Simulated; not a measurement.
## A computed series for CsPbBr3: element substitutions

Base system: CsPbBr₃ in the cubic perovskite structure (space group Pm-3m, No. 221).

```cif
data_Br3CsPb
_chemical_formula_sum 'Cs1 Pb1 Br3'
_space_group_name_H-M_alt 'Pm-3m'
_space_group_IT_number 221
_space_group_name_Hall '-P 4 2 3'
_cell_length_a 5.87207
_cell_length_b 5.87207
_cell_length_c 5.87207
_cell_angle_alpha 90.000
_cell_angle_beta 90.000
_cell_angle_gamma 90.000
loop_
_atom_site_label
_atom_site_type_symbol
_atom_site_symmetry_multiplicity
_atom_site_Wyckoff_symbol
_atom_site_fract_x
_atom_site_fract_y
_atom_site_fract_z
_atom_site_occupancy
Cs1 Cs 1 a 0.00000 0.00000 0.00000 1
Pb1 Pb 1 b 0.50000 0.50000 0.50000 1
Br1 Br 3 c 0.00000 0.50000 0.50000 1
```

Each row replaces one element on all its sites; cell and atoms are relaxed.

Level of theory: PBEsol (plane waves to 420 eV, PAW, spin-orbit coupling left out).

```tsv
change	band gap	shortest interatomic distance	density
base	1.43 eV	2.936 Å	4.76 g/cm³
Pb → Os	zero	2.584 Å	6.77 g/cm³
Pb → Sb	zero	2.860 Å	4.39 g/cm³
Cs → Na	1.40 eV	2.919 Å	3.92 g/cm³
```

The magnetic state is the one reached from the starting moments; the real material's order can differ, and small cells can't hold many antiferromagnetic ones. With Pb present, leaving out spin-orbit coupling can change the band edges. Stability against distortions was not tested. As relaxed here, CsOsBr3, CsSbBr3 and NaPbBr3 are hypothetical phases, not in the database extracts checked. No Hubbard U is applied, and correlation can decide whether such a compound is a metal. Spin-polarised in the final run: CsOsBr3; the other runs are not. An odd electron count without spin: CsSbBr3. Many cubic perovskites are stable only at high temperature; tilts and polar distortions were not tested. This is not the structure that CsPbBr3 has at room temperature and ambient pressure.

The program is a code for electronic structure.
